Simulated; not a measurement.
**Worked sum: energy change on adding Cu to slab B from Cu (fcc)**

This concerns the energy change on adding Cu to slab B from Cu (fcc). Reaction: cell B + Cu (fcc) → cell A. Negative: the products are lower in energy.

A: a slab of MgO (rock salt, Fm-3m) cut along (100), 55 atoms, square cell of 9.02 Å (81.4 Å²), symmetry P4mm within 0.02 Å, 6.3 Å thick under 16 Å of vacuum, in-plane vectors held at the crystal's; planes from bottom to top: Mg9O9 × 3 | Cu, its two faces unlike (dipole correction applied); added, foreign or displaced atoms, above the top plane: Cu bound to 1 O at 1.96 Å; against B it holds Cu more, on a cell with 18 atoms a plane. Spin state of A with PBE: net moment 1.0 μB a cell.

B: a slab of MgO (rock salt, Fm-3m) cut along (100), 54 atoms, square cell of 9.02 Å (81.4 Å²), symmetry P4/mmm within 0.02 Å, 4.3 Å thick under 16 Å of vacuum, in-plane vectors held at the crystal's; planes from bottom to top: Mg9O9 × 3; all atoms within 0.5 Å of the crystal's sites, so no reconstruction; spin state with PBE: run without spin.

The program with PAW potentials; structures come from PBE relaxations, nuclei static, no net charge. The program runs with its PAW set soft_1. Larger cells are relaxed from a start prepared with the learned potential CHGNet, on a coarser mesh till forces fall under 0.03 eV/Å, which some starts already meet. A dispersion term (D3(BJ), or D4 for r2SCAN) was computed beside these levels and is taken off wherever the name lacks it. The d electrons get no Hubbard U. Spin states are those reached from the starting moments, not proven ground states. Cell A has symmetry P4mm within 0.02 Å and got no random move, so less symmetric positions, which may lie lower, weren't tried.

Total energies of the cells in eV, at zero smearing width. They compare only within one column; the weights balance every element.

```tsv
cell	atoms	weight	PBE
A: MgO(100) slab with Cu	55	+1	-73955.39502
B: MgO(100) slab	54	−1	-67332.77104
Cu (fcc)	1	−1	-6625.18400
```

PBE: (-73955.39502) − (-67332.77104) − (-6625.18400) = 2.560 eV.

What follows from the PBE value: Per mole of the reaction as written, 2.560 eV × 96.485 = 247.0 kJ.
